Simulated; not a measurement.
## H on monolayer 1H MoS2, one in a 3x3 cell, started at the site 'top S'

Host crystal: monolayer 1H MoS2, with a band gap (PBE, scalar-relativistic without spin-orbit coupling).

The numbers are results of r2SCAN, at the PBE geometry and the start's symmetry (plane waves to 500 eV, PAW), not measurements.

Model: 28-atom slab, 2x2x1 mesh, Fermi-Dirac 0.01 eV, dipole correction, single point; on the structure that PBE left under its start's symmetry; spin-polarised, ending with about 1.0 μB a cell, a value that depends on the mesh; orders that need a larger cell were not tried, no spin-orbit, no U, no dispersion correction. The slab shows no gap over 0.04 eV on its mesh. The program's check for a lower electronic state was not made. At the end it is bonded to S. In PBE it is, or lies within 0.03 eV of, the lowest of the starts that converged; the order may differ at this level.

```json
{
 "adsorption energy against ½ H2(g) at the same level": "186 kJ/mol",
 "work_function_of_the_top_face": "4.00 eV",
 "change_of_the_step_from_the_bottom_to_the_top_vacuum_level_against_the_clean_slab": "-0.49 eV",
 "height of the binding atom over the mean of the host atoms within 0.3 Å of the top one": "1.354 Å",
 "nearest_host_atoms_of_the_binding_atom": "S at 1.40 Å, Mo at 3.44 Å, Mo at 3.45 Å",
 "cost": "roughly 6 core-minutes"
}
```

A negative adsorption energy means that the adsorbate is more stable on the surface than in its reference.
